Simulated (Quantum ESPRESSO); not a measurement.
Convergence study of the plane-wave cutoff for KCl (I4mm, 2 atoms in the cell)

```
KCl
1.0
    2.21718    -2.21718     3.13557
    2.21718     2.21718     3.13557
   -2.21718    -2.21718     3.13557
K Cl
1 1
Direct
  0.01595   0.99203   0.99203
  0.00000   0.50000   0.50000
```

Method: PBE, PSlibrary PAW (PBE) pseudopotentials (plane waves; Quantum ESPRESSO 7.5).

Base settings: ecutwfc = 50 Ry; ecutrho = 350 Ry; occupations = smearing; smearing = fd; degauss = 0.00147 Ry; potentials = {K: K.pbe-spn-kjpaw_psl.1.0.0.UPF, Cl: Cl.pbe-nl-kjpaw_psl.1.0.0.UPF}; K_POINTS = automatic 3 3 3 0 0 0; conv_thr = 1e-08 Ry; mixing_beta = 0.4.

Moved along: ecutrho.

The second cell is the first with its lattice scaled by 0.98.

The mesh stays at the base's, so the ladder's end is converged at best in this setting alone.

Only quantities that move along the ladder and can be compared are tabulated.

The count of work is k-points × plane waves × bands × iterations; it is no time. 

The starting cell has typed, rounded lattice constants, without a prior relaxation at this level. Its lattice was rescaled by up to half a per cent. One atom was moved a little off its site on purpose.

```tsv
ecutwfc	free energy less the last step's (meV/atom)	energy of the compressed cell less the first (meV/atom)	pressure (GPa)	largest difference of a force vector from the last step's (eV/Å)	gap on the mesh (eV)	count of work / last
17.5 Ry	1682.27	-5.64	-28.61	0.015	5.179	0.057
20 Ry	799.70	-6.55	-15.84	0.006	5.196	0.068
25 Ry	163.57	17.84	-3.58	0.001	5.217	0.096
28 Ry	64.37	18.02	-0.74	0.000	5.220	0.11
30 Ry	39.39	18.24	0.16	0.001	5.221	0.11
40 Ry	17.53	19.21	0.88	0.000	5.224	0.20
45 Ry	12.31	19.12	0.84	0.000	5.223	0.20
50 Ry	7.39	19.31	0.87	0.000	5.224	0.27
55 Ry	4.56	19.20	0.94	0.000	5.223	0.31
60 Ry	3.45	19.18	0.98	0.000	5.223	0.31
68 Ry	2.75	19.19	0.99	0.000	5.223	0.43
88 Ry	0.68	19.18	0.98	0.000	5.223	0.63
120 Ry	0.00	19.19	0.99	0.000	5.223	1.0
```

Coarsest ecutwfc that holds the energy of the compressed cell less the first within 0.2 meV/atom of the last step, with all finer ones: 40 Ry, at 0.20 of the last step's count of work; the step before is off by 0.95 meV/atom.

Coarsest ecutwfc that holds the forces within 0.005 eV/Å of the last step, with all finer ones: 25 Ry, at 0.096 of the last step's count of work; the step before is off by 0.006 eV/Å.

Coarsest ecutwfc that holds the pressure within 0.1 GPa of the last step, with all finer ones: 55 Ry, at 0.31 of the last step's count of work; the step before is off by 0.12 GPa.

The energy difference between the two cells stays within 1 meV/atom of the last step's from 30 Ry on, the total only from 88 Ry on: much of the error is common to both cells and cancels.

At the lowest cutoff the pressure lies 29.6 GPa under the last step's, the usual sign of Pulay stress in an incomplete plane-wave basis.
